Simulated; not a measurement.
The slab is alpha-Al2O3(0001), fully hydroxylated, (sqrt3 x sqrt3)R30 cell, 3 oxygen layers, lowest OH layer fixed; cell 8.3 x 8.3 Å at 120°; about 4 Å thick over the host's atoms, 18 atoms held. Method: PBE-D3(BJ) (plane waves to 420 eV, PAW). k mesh 1 x 1 x 1. The slab states were run without spin polarisation. No spin-orbit coupling. No Hubbard U. A thicker slab, a larger cell or a denser mesh can move such energies by a tenth of an eV or more. No zero-point or entropy terms are included. Each state was relaxed from one prepared geometry.

One H2O a cell is brought to the surface left by an earlier step (the surface fragment of TaF5 exchanges a second ligand with a neighbouring O-H group), after HF has left. Relaxed result near the molecule:

```
atom     x (Å)  y (Å)   z (Å)
------  ------  -----  ------
O(1)    -1.850  2.792   6.290
O(3)    -3.869  4.221   6.335
O(5)    -1.581  0.061   6.153
O(6)    -1.600  5.433   6.124
O(7)    -4.040  1.461   6.254
O(8)    -6.434  2.808   6.109
Al(9)   -2.417  1.394   5.252
Al(13)  -2.382  4.154   4.958
H(52)   -5.892  0.163   7.031
H(53)   -1.377  0.303   7.071
H(54)   -1.632  5.222   7.071
H(55)   -4.749  2.079   5.941
H(56)   -6.330  2.985   7.057
Ta(a0)  -3.199  3.021   7.670
F(a1)   -2.196  4.378   8.557
F(a3)   -2.425  1.426   8.483
F(a4)   -5.017  2.818   8.357
O(c0)   -3.430  2.947  10.459
H(c1)   -2.936  2.115  10.563
H(c2)   -4.365  2.681  10.500
```

**Question.** What is the adsorption energy against the free H2O and the slab before, and how much of it is dispersion?

**Answer.** -0.16 eV (negative: bound); the D3 term gives -0.09 eV of it. Its closest contacts to the rest of the cell: H(c2)...F(a4) 2.24 Å, H(c1)...F(a3) 2.25 Å, O(c0)...F(a4) 2.64 Å.

Here TaF5 is the monomer.
